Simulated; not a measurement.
# Silicon tubes

All values below come from PBE (plane waves to 420 eV, PAW). Each body is periodic along its axis alone, with about 11 Å of vacuum beside it. Hypothetical models, rolled from silicene, a buckled honeycomb sheet of silicon. "Flat" here means unrolled, not planar: the atoms of the sheet and of the tubes lie at two heights. Each keeps the symmetry and period of its start, and lower forms weren't sought.

```
body     diameter (Å)  x = 1/diameter²  energy over the flat sheet (meV/atom)
-------  ------------  ---------------  -------------------------------------
(6,0)            7.42           0.0182                                     67
(5,5)           10.70           0.0087                                     37
(10,0)          12.32           0.0066                                     29
(7,7)           14.95           0.0045                                     20
(9,9)           19.22           0.0027                               withheld
(11,11)         23.48           0.0018                                      8
```

Task: Fit a straight line in x to the 5 rows given and predict the withheld one.

Result: Bending a plate to a radius R costs an energy that goes as 1/R². Least squares through the means (x̄ = 0.0080, ȳ = 32.2) gives y = +4 + 3530 x, which misses the given rows by 2 meV/atom at most. At x = 0.0027 it predicts 14 meV/atom. The calculation gives 12 meV/atom, so the line is off by +2 meV/atom.
